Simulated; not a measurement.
Band offsets of CdS against MgSe

Offsets in eV, CdS less MgSe, by the potential line-up in superlattices of n layers of MgSe and m of CdS; strongly unequal periods (such as 4/14) and cells without a usable line-up are left out; lattices are PBE's; HSE06 edges stand on the PBE line-up; where a layer carries a field, the mean of both interfaces. Materials are held in the type named, stable or not.

Levels used, each named beside its values: PBE (plane waves to 420 eV, PAW); HSE06 (plane waves to 420 eV, PAW). Geometries and values that name no level are of the first. No spin–orbit coupling; PBE gaps are too small against experiment. HSE06 ran on meshes of its own (5×5×3, 5×5×4, 5×4×5, 6×6×2); its edges and gaps are taken over the mesh and over extra points off it, mostly where PBE has its edges.

| type and plane | in-plane lattice | n/m | interfaces | ΔEv PBE | ΔEc PBE | ΔEv HSE06 | ΔEc HSE06 |
|---|---|---|---|---|---|---|---|
| (1) zinc blende (001) | CdS | 6/6 | left-cation | +0.22 | – | +0.22 | -1.25 |
| (2) zinc blende (001) | CdS | 6/6 | plain | +0.27 | – | +0.28 | -1.19 |
| (3) zinc blende (001) | Ge | 6/6 | left-anion | +0.29 | – | +0.30 | -1.20 |
| (4) zinc blende (001) | Ge | 6/6 | left-cation | +0.21 | – | +0.21 | ? |
| (5) zinc blende (001) | Ge | 6/6 | plain | +0.25 | – | +0.26 | -1.24 |
| (6) zinc blende (001) | MgSe | 6/6 | left-anion | +0.39 | – | +0.40 | -1.13 |
| (7) zinc blende (001) | MgSe | 6/6 | left-cation | +0.28 | – | +0.29 | -1.24 |
| (8) zinc blende (001) | MgSe | 6/6 | plain | +0.34 | – | +0.35 | -1.18 |
| (9) zinc blende (110) | CdS | 10/10 | plain | +0.26 | – | +0.27 | -1.19 |
| (10) zinc blende (110) | CdS | 7/7 | plain | +0.25 | – | +0.26 | -1.20 |
| (11) zinc blende (110) | Ge | 7/7 | plain | +0.18 | – | +0.18 | -1.21 |
| (12) zinc blende (110) | MgSe | 7/7 | plain | +0.34 | – | +0.35 | -1.20 |
| (13) zinc blende (111) | Ge | 4/5 | plain | +0.14 | – | +0.14 | – |
| (14) zinc blende (111) | MgSe | 4/5 | plain | +0.27 | – | +0.28 | – |

Question: Complete the blanks.

Answer: 
- (4) zinc blende (001), ΔEc HSE06: -1.28
